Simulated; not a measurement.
# A short convergence ladder for CrAgSe₂ (R3m, 4 atoms in the cell)

```yaml
crystal:
  lattice:
    - [1.87688, 1.08362, 7.05254]
    - [-1.87688, 1.08362, 7.05254]
    - [0.00000, -2.16723, 7.05254]
  atoms:
    - { symbol: Cr, position: [0.00248, 0.00248, 0.00248], spin: 3.0 }
    - { symbol: Ag, position: [0.84918, 0.84918, 0.84918] }
    - { symbol: Se, position: [0.72911, 0.72911, 0.72911] }
    - { symbol: Se, position: [0.26580, 0.26580, 0.26580] }
```
(The spins are starting values, not results.)

Base method: PBEsol, default PAW files made with PBE (plane waves).

Base settings: basis.ecutwfc = 420 eV; kpoints.mp_grid.grid = 6 6 6; hamiltonian.xc = pbesol; hamiltonian.pseudopotentials = {kind: paw} (the program's default PAW files); magnetization.spin_polarized = true; scf.occupations.method = fermi_dirac; scf.occupations.width = 0.05 eV.

**The width of Fermi-Dirac smearing**

The mesh stays at the base's, so the ladder's end is converged at best in this setting alone.

Narrow widths need finer meshes than wide ones, so the last steps can hold mesh noise.

Only energies and the net moment are tabulated; pressure and forces are left out.

The run at 1 eV loses its moment altogether, while the others stay ferromagnetic, so the step from 1 eV to 0.5 eV also holds the change of magnetic state.

| scf.occupations.width | free energy less the last step's (meV/atom) | energy extrapolated to zero width less the last step's (meV/atom) | net moment (μB/atom) |
|---|---|---|---|
| 1 eV | -1046.08 | 137.18 | 0.000 |
| 0.5 eV | -159.16 | 78.88 | 0.627 |
| 0.2 eV | -8.19 | 6.12 | 0.749 |
| 0.1 eV | -0.66 | 0.58 | 0.751 |
| 0.02 eV | 0.00 | 0.00 | 0.750 |

Widest scf.occupations.width that holds the free energy within 2 meV/atom of the last step, with all finer ones: 0.1 eV; the step before is off by 8.2 meV/atom.

Widest scf.occupations.width that holds the net moment within 0.05 μB/atom of the last step, with all finer ones: 0.2 eV; the step before is off by 0.12 μB/atom.

Widest scf.occupations.width that holds the energy extrapolated to zero width within 2 meV/atom of the last step, with all finer ones: 0.1 eV; the step before is off by 6.1 meV/atom.

On the base run: the starting cell comes from a database of computed structures (which also holds hypothetical and non-ambient phases and stackings), without a prior relaxation at this level. Its lattice was rescaled by up to half a per cent. One atom was moved a little off its site on purpose. With one magnetic atom in the cell only a parallel order is possible. In the base run, with a pressure of about -4 GPa the cell is away from its equilibrium volume at this level. The program's pressure includes its estimate of the finite-basis (Pulay) stress.

Keys are those of the program.
